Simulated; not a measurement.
Subject: the energy of the reaction as written. Reaction: 4/9 cell B + 10/9 La (P6₃/mmc) → cell A. A negative value means that the right-hand side lies lower.

Cell A: a slab of Ru (hcp, P6₃/mmc) cut along (0001), 30 atoms, hexagonal cell of 5.44 Å (25.7 Å²), symmetry P-6m2, 17.2 Å thick under 18 Å of vacuum, in-plane vectors held at the crystal's; planes from bottom to top: La | Ru4 × 7 | La; added, foreign or displaced atoms, above the top plane and below the bottom plane: two times La bound to 3 Ru at 2.74 Å; spin state with PBE: run without spin, k-point mesh 10×10×1.
```xyz
30
Lattice="5.4439 0.0000 0.0000 2.7219 4.7145 0.0000 0.0000 0.0000 35.0673" Properties=species:S:1:pos:R:3 pbc="T T T"
Ru     0.0000     0.0000    11.1136
Ru     5.4439     1.5542    13.2507
Ru     0.0000     0.0000    15.3782
Ru     5.4439     1.5683    17.5336
Ru     0.0000     0.0000    19.6891
Ru     5.4439     1.5542    21.8165
Ru     0.0000     0.0000    23.9537
Ru     1.3139     2.3844    11.1289
Ru     6.8198     3.9374    13.2507
Ru     1.3642     2.3554    15.3734
Ru     6.8076     3.9304    17.5336
Ru     1.3642     2.3554    19.6939
Ru     6.8198     3.9374    21.8165
Ru     1.3139     2.3844    23.9383
Ru     2.7219    -0.0543    11.1289
Ru     2.7219     1.5715    13.2234
Ru     2.7219     0.0037    15.3734
Ru     2.7219     1.5715    17.5336
Ru     2.7219     0.0037    19.6939
Ru     2.7219     1.5715    21.8439
Ru     2.7219    -0.0543    23.9383
Ru     4.1299     2.3844    11.1289
Ru     4.0680     3.9374    13.2507
Ru     4.0797     2.3554    15.3734
Ru     4.0801     3.9304    17.5336
Ru     4.0797     2.3554    19.6939
Ru     4.0680     3.9374    21.8165
Ru     4.1299     2.3844    23.9383
La     2.7219     1.5715    26.1479
La     2.7219     1.5715     8.9194
```

Cell B: a slab of Ru (hcp, P6₃/mmc) cut along (0001), 65 atoms, hexagonal cell of 8.17 Å (57.7 Å²), symmetry P-6m2, 17.2 Å thick under 18 Å of vacuum, in-plane vectors held at the crystal's; planes from bottom to top: La | Ru9 × 7 | La; added, foreign or displaced atoms, above the top plane and below the bottom plane: two times La bound to 3 Ru at 2.74 Å; spin state with PBE: run without spin, k-point mesh 5×5×1.
```
La2Ru63
1.0
    8.16581     0.00000     0.00000
    4.08290     7.07180     0.00000
    0.00000     0.00000    35.06727
Ru La
63 2
Direct
  0.99937   0.99937   0.31786
  0.88980   0.22059   0.37749
  0.00011   0.00011   0.43844
  0.88889   0.22219   0.50000
  0.00011   0.00011   0.56156
  0.88980   0.22059   0.62251
  0.99937   0.99937   0.68214
  0.99231   0.33718   0.31736
  0.88980   0.55627   0.37749
  0.99983   0.33342   0.43833
  0.88889   0.55559   0.50000
  0.99983   0.33342   0.56167
  0.88980   0.55627   0.62251
  0.99231   0.33718   0.68264
  0.99937   0.66793   0.31786
  0.88889   0.88889   0.37722
  0.00011   0.66644   0.43844
  0.88889   0.88889   0.50000
  0.00011   0.66644   0.56156
  0.88889   0.88889   0.62278
  0.99937   0.66793   0.68214
  0.33718   0.99231   0.31736
  0.22222   0.22222   0.37730
  0.33342   0.99983   0.43833
  0.22222   0.22222   0.50000
  0.33342   0.99983   0.56167
  0.22222   0.22222   0.62270
  0.33718   0.99231   0.68264
  0.33718   0.33718   0.31736
  0.22059   0.55627   0.37749
  0.33342   0.33342   0.43833
  0.22219   0.55559   0.50000
  0.33342   0.33342   0.56167
  0.22059   0.55627   0.62251
  0.33718   0.33718   0.68264
  0.33417   0.66625   0.31795
  0.22059   0.88980   0.37749
  0.33345   0.66661   0.43831
  0.22219   0.88889   0.50000
  0.33345   0.66661   0.56169
  0.22059   0.88980   0.62251
  0.33417   0.66625   0.68205
  0.66793   0.99937   0.31786
  0.55627   0.22059   0.37749
  0.66644   0.00011   0.43844
  0.55559   0.22219   0.50000
  0.66644   0.00011   0.56156
  0.55627   0.22059   0.62251
  0.66793   0.99937   0.68214
  0.66625   0.33417   0.31795
  0.55556   0.55556   0.37730
  0.66661   0.33345   0.43831
  0.55556   0.55556   0.50000
  0.66661   0.33345   0.56169
  0.55556   0.55556   0.62270
  0.66625   0.33417   0.68205
  0.66625   0.66625   0.31795
  0.55627   0.88980   0.37749
  0.66661   0.66661   0.43831
  0.55559   0.88889   0.50000
  0.66661   0.66661   0.56169
  0.55627   0.88980   0.62251
  0.66625   0.66625   0.68205
  0.22222   0.22222   0.74571
  0.22222   0.22222   0.25429
```

Reference: La (P6₃/mmc), 4 atoms in the cell, k-point mesh 18×18×6 on the run's own vectors. Conventional cell: a = 3.769 Å, b = 3.769 Å, c = 12.113 Å, α = 90.00°, β = 90.00°, γ = 120.00°.

All numbers come from an electronic-structure code, plane waves with PAW, the program's default PAW set, cutoff 420 eV, 500 eV for r2SCAN. The structures are at rest with PBE, within the held lattices; other levels are single points on them. Neutral cells; Fermi-Dirac smearing of at most 0.10 eV in the solids, energies taken to zero width. The lattices are those relaxed with PBE, so at other levels the solids can be strained, which adds to the spread. Larger cells are relaxed from a start prepared with the learned potential CHGNet, on a coarser mesh till forces fall under 0.03 eV/Å, which some starts already meet. A dispersion term (D3(BJ), or D4 for r2SCAN) was computed beside these levels and is taken off wherever the name lacks it. Static lattices, no vibrational contributions. No structure search was made; lower ones may exist. Spin-orbit coupling is left out. Values are for these cell sizes. The cells' k-point meshes differ in density, so the last digit is unsettled. Cell A has symmetry P-6m2 and got no random move, so less symmetric positions, which may lie lower, weren't tried. Cell B has symmetry P-6m2 and got no random move, so less symmetric positions, which may lie lower, weren't tried.

**Question.** Give the value at the level PBE.

**Answer.** -1.94 eV, for 4/9 cell B + 10/9 La (P6₃/mmc) → cell A.

**Question.** How does the value move with the functional?

**Answer.** 
```json
[
 {"Level": "r2SCAN", "value (eV)": "-2.23", "less PBE": "-0.29"}
]
```

The levels span 0.29 eV, from r2SCAN (-2.23) to PBE (-1.94).
